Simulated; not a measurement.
Consider this model of molten Hf₁₈O₃₆Cu. The frame is taken from the liquid, at a set temperature of 3300 K (mean kinetic temperature of the stretch 3192 K), run with the CHGNet potential and a short-range wall. O atoms were pushed apart under 1.9 Å during the dynamics, to hinder bonds among them. The volume is set by the preparation, not predicted. It is a model cell: composition and starting density were chosen by hand, and all elements were melted together. Levels lie close to the Fermi energy in this frame, and no moments were tried. The stretch lasted under a few ps.

```
CuHf18O36
1.0
    8.92138     0.00000     0.00000
    0.00000     8.92138     0.00000
    0.00000     0.00000     8.92138
Hf O Cu
18 36 1
Cartesian
  6.32750   3.79895   8.44209
  4.92553   6.28527   1.52408
  1.68322   6.37584   3.43248
  4.64316   2.81399   2.63218
  6.52582   3.24984   5.67556
  6.17797   6.85678   7.74396
  7.91421   1.03195   2.49477
  4.05497   1.01632   7.76821
  0.24696   7.76647   0.58572
  0.29098   5.86759   6.59611
  2.68591   3.32356   5.44221
  4.81043   8.18956   4.86735
  7.08867   6.19175   3.76295
  3.12709   0.16847   1.90092
  3.16520   7.34733   7.10404
  8.61692   0.33392   5.67034
  2.99443   4.41798   8.72839
  0.46439   2.29037   8.27915
  0.06238   3.90210   7.32348
  4.17738   6.20938   8.34385
  6.41441   5.54699   0.18094
  4.91473   2.79797   7.22807
  4.93615   8.59039   0.86777
  3.55468   6.77275   4.93543
  7.39892   7.73073   5.93758
  2.59520   2.68756   7.61023
  7.55753   5.34443   5.35378
  5.61667   8.88818   6.78103
  3.77650   1.73102   1.02872
  1.25809   2.04480   4.77724
  1.13617   7.03001   5.19984
  6.15001   4.85194   2.75599
  6.02409   4.91427   6.91098
  2.76795   5.09112   6.77081
  4.10496   0.89830   3.43261
  8.68404   6.46036   2.49685
  1.12985   0.59431   2.07192
  1.65947   6.40259   8.06115
  8.19484   8.68480   3.70120
  7.60815   8.45645   0.78430
  6.70693   1.99065   3.76957
  3.46680   4.97215   2.71120
  8.11604   6.57044   8.06645
  0.26519   8.90699   7.66566
  4.58649   3.00601   4.98719
  7.73222   1.84052   6.57605
  2.49755   7.00730   1.65027
  5.57859   7.30649   3.24864
  1.48487   3.43589   0.73791
  2.64097   8.88178   8.65440
  7.73886   2.91596   0.30042
  4.85569   3.85229   0.64792
  3.09608   0.11461   6.24405
  1.18118   4.64609   4.48396
  1.44277   2.92498   2.94816
```

The numbers are results of PBE, scalar-relativistic without spin-orbit coupling (plane waves to 420 eV, PAW), not measurements. Sampling: the zone centre alone; Fermi-Dirac width 0.1 eV; no spin polarisation, though the count of electrons is odd. One k-point is coarse where levels lie close to the Fermi energy, as here: forces can move by some tenths of an eV/Å on a denser mesh.

Problem. What static pressure (without the ions' kinetic part) does the frame have on this sampling and cutoff?

Solution. 5.90 GPa

Problem. What forces act on the atoms?

Solution. 
```tsv
atom	Fx	Fy	Fz
Hf1	-0.34	-2.08	-0.33
Hf2	-1.58	-1.36	1.22
Hf3	0.12	-3.98	0.83
Hf4	-0.03	1.58	0.41
Hf5	-0.90	0.28	-1.84
Hf6	1.79	2.46	-3.49
Hf7	0.37	1.50	-3.69
Hf8	1.22	2.30	2.34
Hf9	7.93	-4.13	-2.78
Hf10	1.08	-2.49	-0.65
Hf11	-2.20	2.12	1.69
Hf12	-0.13	3.60	0.06
Hf13	3.93	0.42	-1.87
Hf14	-0.70	-1.96	-2.57
Hf15	-5.80	-5.20	0.42
Hf16	1.67	-1.06	1.77
Hf17	-2.03	-0.47	-1.53
Hf18	0.64	0.35	-0.32
O19	0.18	1.37	-1.61
O20	2.34	0.58	2.64
O21	0.01	3.41	5.92
O22	3.09	-0.82	0.57
O23	0.51	-3.23	-0.20
O24	0.89	0.76	0.03
O25	-0.87	-1.04	-0.94
O26	-1.17	-1.15	-1.61
O27	0.63	-3.38	0.13
O28	-2.77	-1.22	0.84
O29	0.91	3.35	0.44
O30	-0.19	-1.10	0.32
O31	-0.78	3.03	0.92
O32	-0.65	-0.82	-0.04
O33	-0.46	1.43	-2.60
O34	0.29	-2.72	-2.35
O35	0.88	-0.69	2.00
O36	1.53	-0.03	-0.15
O37	-2.12	0.06	-1.10
O38	-1.76	1.37	2.28
O39	0.09	-1.94	2.31
O40	-6.41	4.63	3.01
O41	-0.33	1.46	-0.19
O42	0.58	-0.58	-1.18
O43	0.73	0.46	0.59
O44	0.60	2.00	-0.79
O45	0.45	0.65	-3.01
O46	-1.35	1.19	-0.93
O47	0.77	1.36	0.94
O48	-1.15	1.50	-0.68
O49	-0.11	0.26	1.61
O50	-0.64	-1.34	0.03
O51	2.70	-4.09	3.66
O52	-4.12	0.39	3.61
O53	0.93	2.79	-2.87
O54	1.75	-0.13	-0.69
Cu55	-0.03	0.32	-0.58
```
(forces in eV/Å)
